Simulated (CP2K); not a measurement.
**CP2K run on Cs2RuC2NCl3O5 (P-1, 28 atoms in the cell): self-consistent single point**

Method of the run: PBEsol, GPW, DZVP-MOLOPT-SR-GTH basis, GTH-PBE potentials (GTH_POTENTIALS) (CP2K).

Input:

```
&GLOBAL
  PROJECT cs2ruc2ncl3o5
  RUN_TYPE ENERGY_FORCE
  PRINT_LEVEL MEDIUM
&END GLOBAL
&FORCE_EVAL
  METHOD Quickstep
  STRESS_TENSOR ANALYTICAL
  &DFT
    BASIS_SET_FILE_NAME BASIS_MOLOPT
    POTENTIAL_FILE_NAME GTH_POTENTIALS
    &QS
      METHOD GPW
      EPS_DEFAULT 1E-10
    &END QS
    &MGRID
      CUTOFF 500
      REL_CUTOFF 40
      NGRIDS 5
    &END MGRID
    &SCF
      SCF_GUESS ATOMIC
      EPS_SCF 1E-6
      MAX_SCF 100
      ADDED_MOS 31
      &DIAGONALIZATION
        ALGORITHM STANDARD
      &END DIAGONALIZATION
      &MIXING
        METHOD BROYDEN_MIXING
        ALPHA 0.3
        NBUFFER 8
        BETA 1.5
      &END MIXING
      &SMEAR ON
        METHOD FERMI_DIRAC
        ELECTRONIC_TEMPERATURE [K] 1160.45
      &END SMEAR
    &END SCF
    &KPOINTS
      SCHEME MONKHORST-PACK 3 2 2
      GAMMA_CENTERED T
    &END KPOINTS
    &XC
      &XC_FUNCTIONAL
        &PBE
          PARAMETRIZATION PBESOL
        &END PBE
      &END XC_FUNCTIONAL
    &END XC
    &PRINT
      &MO
        EIGENVALUES T
        OCCUPATION_NUMBERS T
        NDIGITS 8
        FILENAME mo
        &EACH
          QS_SCF 0
        &END EACH
        ADD_LAST NUMERIC
      &END MO
      &MULLIKEN ON
      &END MULLIKEN
    &END PRINT
  &END DFT
  &SUBSYS
    &CELL
      A 6.78325800 0.00000000 0.00000000
      B 2.73521000 6.68974000 0.00000000
      C 2.18203500 -0.30668800 12.43206500
      PERIODIC XYZ
    &END CELL
    &COORD
      SCALED
      Cs       0.31695000     0.84855000     0.08684000
      Cs       0.68305000     0.15145000     0.91316000
      Cs       0.56740000     0.66851000     0.64596000
      Cs       0.43260000     0.33149000     0.35404000
      Ru       0.19445000     0.30580000     0.70669000
      Ru       0.80555000     0.69420000     0.29331000
      Cl       0.25347000     0.04584000     0.82817000
      Cl       0.74653000     0.95416000     0.17183000
      Cl       0.55844000     0.17712000     0.62731000
      Cl       0.44156000     0.82288000     0.37269000
      Cl       0.12443000     0.59041000     0.59996000
      Cl       0.87557000     0.40959000     0.40004000
      N        0.11910000     0.17130000     0.62240000
      N        0.88090000     0.82870000     0.37760000
      O        0.06860000     0.07750000     0.57290000
      O        0.93140000     0.92250000     0.42710000
      O        0.89450000     0.44400000     0.79210000
      O        0.10550000     0.55600000     0.20790000
      O        0.26510000     0.45920000     0.81280000
      O        0.73490000     0.54080000     0.18720000
      O        0.10700000     0.68800000     0.94280000
      O        0.89300000     0.31200000     0.05720000
      O        0.71390000     0.69720000     0.90570000
      O        0.28610000     0.30280000     0.09430000
      C        0.88140000     0.57950000     0.85880000
      C        0.11860000     0.42050000     0.14120000
      C        0.09990000     0.58000000     0.87480000
      C        0.90010000     0.42000000     0.12520000
    &END COORD
    &KIND Cs
      BASIS_SET DZVP-MOLOPT-SR-GTH
      POTENTIAL GTH-PBE-q9
    &END KIND
    &KIND Ru
      BASIS_SET DZVP-MOLOPT-SR-GTH
      POTENTIAL GTH-PBE-q16
    &END KIND
    &KIND Cl
      BASIS_SET DZVP-MOLOPT-SR-GTH
      POTENTIAL GTH-PBE-q7
    &END KIND
    &KIND N
      BASIS_SET DZVP-MOLOPT-SR-GTH
      POTENTIAL GTH-PBE-q5
    &END KIND
    &KIND O
      BASIS_SET DZVP-MOLOPT-SR-GTH
      POTENTIAL GTH-PBE-q6
    &END KIND
    &KIND C
      BASIS_SET DZVP-MOLOPT-SR-GTH
      POTENTIAL GTH-PBE-q4
    &END KIND
  &END SUBSYS
  &PRINT
    &FORCES ON
    &END FORCES
    &STRESS_TENSOR ON
    &END STRESS_TENSOR
  &END PRINT
&END FORCE_EVAL
```

Output (repeated stretches shortened):

```
 GLOBAL| Method name                                                        CP2K
 GLOBAL| Project name                                              cs2ruc2ncl3o5
 GLOBAL| Run type                                                   ENERGY_FORCE

 CELL| Volume [angstrom^3]:                                           564.145134
 CELL| Vector a [angstrom]:       6.783     0.000     0.000   |a| =     6.783258
 CELL| Vector b [angstrom]:       2.735     6.690     0.000   |b| =     7.227309
 CELL| Vector c [angstrom]:       2.182    -0.307    12.432   |c| =    12.625830
 CELL| Angle (b,c), alpha [degree]:                                    87.539998
 CELL| Angle (a,c), beta  [degree]:                                    80.047999
 CELL| Angle (a,b), gamma [degree]:                                    67.761996
 CELL| Numerically orthorhombic:                                              NO
 CELL| Periodicity                                                           XYZ

 DFT| Spin restricted Kohn-Sham (RKS) calculation                            RKS
 DFT| Multiplicity                                                             1
 DFT| Number of spin states                                                    1
 DFT| Charge                                                                   0
 DFT| XC density smoothing                                                  NONE
 DFT| XC derivatives                                                          PW

 QS| Method:                                                                 GPW
 QS| Density plane wave grid type                        NON-SPHERICAL FULLSPACE
 QS| Number of grid levels:                                                    5
 QS| Density cutoff [a.u.]:                                                250.0
 QS| Multi grid cutoff [a.u.]: 1) grid level                               250.0
   [... lines left out ...]
 BRILLOUIN|     3           0.16667       -0.33333        0.50000        0.00000
 BRILLOUIN|     4           0.16667       -0.33333        0.50000        0.50000
 BRILLOUIN|     5           0.08333        0.00000        0.00000        0.00000
 BRILLOUIN|     6           0.08333        0.00000        0.00000        0.50000
 BRILLOUIN|     7           0.08333        0.00000        0.50000        0.00000
 BRILLOUIN|     8           0.08333        0.00000        0.50000        0.50000
 *******************************************************************************

 Extrapolation method: initial_guess

 Re-scaling the density matrix to get the right number of electrons
                  # Electrons              Trace(P)               Scaling factor
                          196               196.000                        1.000

 Number of electrons:                                                        196
 Number of occupied orbitals:                                                 98
 Number of molecular orbitals:                                               129

 Number of orbital functions:                                                394
 Number of independent orbital functions:                                    394
 SCF WAVEFUNCTION OPTIMIZATION

  Step     Update method      Time    Convergence         Total energy    Change
     1 NoMix/Diag. 0.30E+00      -     2.46407791      -563.1733523153 -5.63E+02
     2 Broy./Diag. 0.30E+00      -     0.34565638      -554.6415406391  8.53E+00
     3 Broy./Diag. 0.30E+00      -     0.09751180      -558.5098990289 -3.87E+00
     4 Broy./Diag. 0.30E+00      -     0.05315440      -561.0862804655 -2.58E+00
     5 Broy./Diag. 0.30E+00      -     0.02345162      -561.9746579869 -8.88E-01
     6 Broy./Diag. 0.30E+00      -     0.00850631      -561.9134253129  6.12E-02
     7 Broy./Diag. 0.30E+00      -     0.01306800      -561.9152205905 -1.80E-03
   [... 20 lines left out ...]
    28 Broy./Diag. 0.30E+00      -     0.00000251      -562.0207963076 -7.78E-06
    29 Broy./Diag. 0.30E+00      -     0.00000305      -562.0207767061  1.96E-05
    30 Broy./Diag. 0.30E+00      -     0.00000117      -562.0207711128  5.59E-06
    31 Broy./Diag. 0.30E+00      -     0.00000106      -562.0207729649 -1.85E-06
    32 Broy./Diag. 0.30E+00      -     0.00000074      -562.0207731748 -2.10E-07
  *** SCF run converged in    32 steps ***

  Electronic density on regular grids:       -195.9999999878        0.0000000122
  Core density on regular grids:              195.9999999867       -0.0000000133
  Total charge density on r-space grids:       -0.0000000011
  Total charge density g-space grids:          -0.0000000011

  Overlap energy of the core charge distribution:               0.00000294203399
  Self energy of the core charge distribution:              -1225.73243455582019
  Core Hamiltonian energy:                                    307.58722401331880
  Hartree energy:                                             452.58192194882849
  Exchange-correlation energy:                                -96.45746142431145
  Electronic entropic energy:                                  -0.00002609883031
  Fermi energy:                                                 0.13772189548476

  Total energy:                                              -562.02077317477892
  Total energy (extrapolated to T->0):                       -562.02076012536372

                     Mulliken Population Analysis

 #  Atom  Element  Kind  Atomic population                           Net charge
       1     Cs       1          8.250013                              0.749987
       2     Cs       1          8.250013                              0.749987
       3     Cs       1          8.335054                              0.664946
       4     Cs       1          8.335055                              0.664945
       5     Ru       2         16.034658                             -0.034658
       6     Ru       2         16.034658                             -0.034658
       7     Cl       3          7.286930                             -0.286930
       8     Cl       3          7.286930                             -0.286930
       9     Cl       3          7.282115                             -0.282115
      10     Cl       3          7.282115                             -0.282115
      11     Cl       3          7.295324                             -0.295324
      12     Cl       3          7.295324                             -0.295324
   [... lines left out ...]
 FORCES|      2  1.04501130E-04 -1.06682778E-03 -6.16494322E-04   1.23657076E-03
 FORCES|      3  1.21357151E-04  2.58025840E-04 -5.76651154E-04   6.43297322E-04
 FORCES|      4 -1.21359582E-04 -2.58032038E-04  5.76661250E-04   6.43309318E-04
 FORCES|      5 -4.45258164E-03 -6.60523699E-03 -8.38351505E-03   1.15645131E-02
 FORCES|      6  4.45265200E-03  6.60524657E-03  8.38351564E-03   1.15645461E-02
   [... 17 lines left out ...]
 FORCES|     24  3.38442610E-02 -3.66254265E-02 -2.74750871E-02   5.69362475E-02
 FORCES|     25  3.28418621E-02 -1.58177499E-02 -9.77894429E-03   3.77414477E-02
 FORCES|     26 -3.28417989E-02  1.58177141E-02  9.77893794E-03   3.77413760E-02
 FORCES|     27 -2.69512377E-02 -1.72733173E-03 -4.71054680E-03   2.74142689E-02
 FORCES|     28  2.69511944E-02  1.72729974E-03  4.71051276E-03   2.74142185E-02
 FORCES| Sum    -2.34958927E-10 -3.76922507E-10  2.81925497E-10
 FORCES| Total atomic force                                       5.26078188E-10

 STRESS| Analytical stress tensor [bar]
 STRESS|                        x                   y                   z
 STRESS|      x        4.48976440262E+04   5.58332413071E+03   8.98794061671E+03
 STRESS|      y        5.58332413071E+03   5.02026932494E+04   3.43468776790E+04
 STRESS|      z        8.98794061671E+03   3.43468776790E+04   4.84498832335E+04
 STRESS| 1/3 Trace                                             4.78500735030E+04
```

The run converged in 32 iterations.

The starting cell comes from a database of published, mostly measured structures (it also holds non-ambient and calculated ones), without a prior relaxation at this level. Its lattice was rescaled by a random factor within 2.5 % of one. Values carry the incompleteness of an atom-centred basis. The potentials were made for another functional than the one used. With a pressure of about 5 GPa the cell is away from its equilibrium volume at this level. Forces in this geometry exceed 1 eV/Å.

Cost on one core of a shared machine: roughly 5 min.
